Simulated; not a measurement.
Input and report of a finite-temperature phonon run (PBE). The cell is fixed at its relaxed static size. Melting and transitions to other phases are not modelled.

Input:
```yaml
crystal:
  lattice:
    - [-2.0978433139, 2.0978433139, 2.0978433139]
    - [2.0978433139, -2.0978433139, 2.0978433139]
    - [2.0978433139, 2.0978433139, -2.0978433139]
  atoms:
    - { symbol: Na, position: [0.0, 0.0, 0.0] }
kpoints:
  mp_grid: { grid: [12, 12, 12] }
hamiltonian:
  xc: pbe
  pseudopotentials: { kind: paw }
scf:
  occupations: { method: fermi_dirac, width: 0.1 }
phonons:
  supercell: [4, 4, 4]
  self_consistent:
    temperatures: [100, 300]
    max_frequency_error: 3.0
    max_frames: 240
checkpoint:
  write: run
output:
  stress: true
```

```
--- Phonons at temperature: the self-consistent harmonic approximation ---
  24 frames of 64 atoms (4×4×4 cells), in populations of 8, 8 at 300 K and 8 at 100 K: nothing lacks frames
  of 24 their SCF's own steps read whether they stand on a minimum of the electronic energy; no probe, look outside the group or whole filling of a shell is made of a frame, whatever scf.lower_state_search; one on another minimum than the …
  at 100 K
    the largest error of a frequency is 0.02 times what was asked for; the fitted model misses 1.5 % of the forces, every mode counted alike and far frames for less, of frames that it was not fitted to; the frames count as 8.0 of this …
    softest of the free energy's second derivatives: 21.91 ± 0.02 cm⁻¹ at q 0.7500 0.2500 0.0000; not told ahead of this temperature's last population
    the crystal stands in this phase at this temperature, as far as these wave vectors tell
    the ions' mean positions are those at rest
    free energy -1486.417788 ± 0.000002 eV a cell, of which vibrations 0.005413; entropy 22.462 ± 0.002 J/(mol·K) of cells
      by the harmonic crystal on the mesh of its thermodynamic functions, with what the supercell's own 189 modes hold beyond it; by those alone vibrations 0.005413, entropy 22.462
      a free energy on a mesh is no bound; the supercell's own free energy is the best Gaussian's, an upper bound on the crystal's: what lies beyond it on the fitted surface stands below, to be added
    pressure 0.1788 ± 0.0002 GPa; at rest 0.0262, so that the ions' motion makes +0.1526
      stress (GPa, positive in compression): xx 0.1788 ± 0.0002, yy 0.1788 ± 0.0002, zz 0.1788 ± 0.0002, yz 0.0000 ± 0.0000, xz 0.0000 ± 0.0000, xy -0.0000 ± 0.0000
      by the supercell's own 189 modes alone, which lack the rigid motions: in the warmth about 1/64 of what the motion makes, which no ± holds; not to be laid beside figures on a mesh
    beyond the Gaussian, in the hollow that it stands in and those that the ions reach from there, by exact statistics on the surface that is fitted to the frames (rings of 4 beads):
      free energy -0.000360 ± 0.000017 eV a cell
      leaving out a pair of frames, or group of many, changes the fitted energy by up to 0.01 k_B T, T the rings' temperature (one standard deviation); of these ± those of the frequencies lack the bias that few frames leave, and those of …
      pressure +0.0032 ± 0.0002 GPa; with it, by the rings' own mean, 0.1820 ± 0.0003, so that the ions' motion makes +0.1558: by the supercell's own 189 modes alone, as the Gaussian's
      mean square displacement, over the three axes, of site 0 from 0, Na, the most changed: 0.09635 ± 0.00039 Å², of which +0.01331 beyond the Gaussian's
      softest frequency by how far the rings' centres move (above zero always: no sign of whether the crystal stands): 21.88 ± 0.05 cm⁻¹ at q 0.0000 0.2500 0.0000
    frequencies (cm⁻¹; below zero: imaginary; ±: error) of the harmonic crystal, of the Gaussian, of the free energy's second derivatives, each in its own ascending order
      q 0.0000 0.0000 0.0000
      q 0.0000 0.0000 0.2500, and 11 like it
            20.14       24.73 ±  0.01       21.91 ±  0.02
            61.68       61.00 ±  0.01       59.57 ±  0.01
            91.83       93.37 ±  0.03       91.57 ±  0.03
      q 0.0000 0.0000 0.5000, and 5 like it
            28.07       34.66 ±  0.02       31.65 ±  0.02
            87.15       86.19 ±  0.02       84.35 ±  0.02
           129.08      131.77 ±  0.04      129.79 ±  0.04
      q 0.0000 0.2500 0.2500, and 23 like it
            52.78       55.27 ±  0.01       51.99 ±  0.01
            92.53       93.73 ±  0.01       91.04 ±  0.01
           119.74      121.67 ±  0.01      119.33 ±  0.02
      q 0.2500 0.2500 0.2500, and 1 like it
            97.64      100.16 ±  0.03       97.59 ±  0.04
            97.64      100.16 ±  0.03       97.59 ±  0.04
            97.64      100.16 ±  0.03       97.59 ±  0.04
      q 0.2500 0.2500 0.7500, and 5 like it
            88.28       87.81 ±  0.03       85.81 ±  0.03
            88.28       87.81 ±  0.03       85.81 ±  0.03
            91.71       94.90 ±  0.04       92.07 ±  0.07
      q 0.2500 0.5000 0.5000, and 11 like it
            85.54       86.99 ±  0.01       84.39 ±  0.02
           107.59      107.24 ±  0.01      104.97 ±  0.01
           125.28      126.83 ±  0.01      123.94 ±  0.02
      q 0.5000 0.5000 0.5000
           123.60      123.67 ±  0.03      121.38 ±  0.03
           123.60      123.67 ±  0.03      121.38 ±  0.03
           123.60      123.67 ±  0.03      121.38 ±  0.03
  at 300 K
    the largest error of a frequency is 0.02 times what was asked for; the fitted model misses 2.8 % of the forces, every mode counted alike and far frames for less, of frames that it was not fitted to; the frames count as 11.8 of this …
    softest of the free energy's second derivatives: 23.48 ± 0.11 cm⁻¹ at q 0.7500 0.2500 0.0000; not told ahead of this temperature's last population
    the crystal stands in this phase at this temperature, as far as these wave vectors tell
    the ions' mean positions are those at rest
    free energy -1486.494094 ± 0.000014 eV a cell, of which vibrations -0.070893; entropy 47.111 ± 0.008 J/(mol·K) of cells
      by the harmonic crystal on the mesh of its thermodynamic functions, with what the supercell's own 189 modes hold beyond it; by those alone vibrations -0.070893, entropy 47.111
      a free energy on a mesh is no bound; the supercell's own free energy is the best Gaussian's, an upper bound on the crystal's: what lies beyond it on the fitted surface stands below, to be added
    pressure 0.4135 ± 0.0004 GPa; at rest 0.0262, so that the ions' motion makes +0.3873
      stress (GPa, positive in compression): xx 0.4135 ± 0.0004, yy 0.4135 ± 0.0004, zz 0.4135 ± 0.0004, yz -0.0000 ± 0.0000, xz 0.0000 ± 0.0000, xy 0.0000 ± 0.0000
      by the supercell's own 189 modes alone, which lack the rigid motions: in the warmth about 1/64 of what the motion makes, which no ± holds; not to be laid beside figures on a mesh
    beyond the Gaussian, in the hollow that it stands in and those that the ions reach from there, by exact statistics on the surface that is fitted to the frames (rings of 2 beads):
      in doubt beyond its ±: 0.16 ± 0.14 % of the trajectories left the reach of the fitted surface, and 0.00 % of the rings stand where its energy is uncertain
      8 configuration(s) of the rings are solved and fitted beside the frames
      free energy -0.002723 ± 0.000369 eV a cell
      leaving out a pair of frames, or group of many, changes the fitted energy by up to 0.01 k_B T, T the rings' temperature (one standard deviation); of these ± those of the frequencies lack the bias that few frames leave, and those of …
      pressure +0.0230 ± 0.0013 GPa; with it, by the rings' own mean, 0.4365 ± 0.0015, so that the ions' motion makes +0.4103: by the supercell's own 189 modes alone, as the Gaussian's
      mean square displacement, over the three axes, of site 0 from 0, Na, the most changed: 0.27726 ± 0.00286 Å², of which +0.07958 beyond the Gaussian's
      softest frequency by how far the rings' centres move (above zero always: no sign of whether the crystal stands): 23.19 ± 0.14 cm⁻¹ at q 0.0000 0.2500 0.0000
    frequencies (cm⁻¹; below zero: imaginary; ±: error) of the harmonic crystal, of the Gaussian, of the free energy's second derivatives, each in its own ascending order
```

Cost: about 19 core-hours (a rough figure).

The program is a first-principles code.
